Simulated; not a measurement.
Base system: Au in the fcc (Cu type) structure (space group Fm-3m, No. 225; a = 4.1245 Å; relaxed with 0.1 eV smearing). Axes: x, y, z lie along the cube axes.

Calculations: r2SCAN, PAW, 500 eV (without spin-orbit coupling).

One thing is altered: biaxial strain −0.50 %, plane normal [001], relaxed out of plane (Cartesian); in-plane vectors clamped, the third vector and the atoms free.

### Question
Predict the new out-of-plane strain.

### Answer
The out-of-plane strain amounts to +0.91 %.

### Question
What happens to the in-plane stress?

### Answer
The mean in-plane stress (compression positive) amounts to +0.2 GPa.

Stability against distortions was not tested.
